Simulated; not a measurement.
A bare Na wire along [111], 31 atoms a period, relaxed period 3.639 Å, atoms relaxed at zero strain only. Under strain they keep their fractional positions, so the wire neither narrows nor widens.

| strain | energy (meV a period) | axial force (nN) |
|---|---|---|
| -0.015 | +13.2 | -0.79 |
| +0.015 | +12.8 | +0.75 |

Level of theory: PBE (plane waves to 420 eV, PAW). Mesh 1×1×18. No spin polarisation. One-dimensional cell, images about 11 Å apart. An idealised model, cut from the bulk lattice. It keeps the symmetry and period of its start, so it need not be a minimum against all distortions. Buckling under compression is shut out by symmetry and the short period. Energies are free energies at a Fermi–Dirac width of 0.05 eV, from the unstrained cell.

Largest distance between nuclei across the axis 17.7 Å.

Q: Work out the axial stiffness dF/dε at fixed width in two ways, and what it means for a modulus.

A: From the forces: (+0.75 − (-0.79))/0.030 = 51.3 nN. From the energies: (E₊ + E₋)/(ε² c) = 0.0260 eV/(0.015² × 3.639 Å) = 31.75 eV/Å = 50.9 nN. The two agree to within 1 %. A modulus needs an area, which is a convention at this size: a disc as wide as the nuclei (17.7 Å) gives 21 GPa, one 2.5 Å wider 16 GPa. With the width held fixed, neither is a Young's modulus, for which the wire must be free to contract sideways.
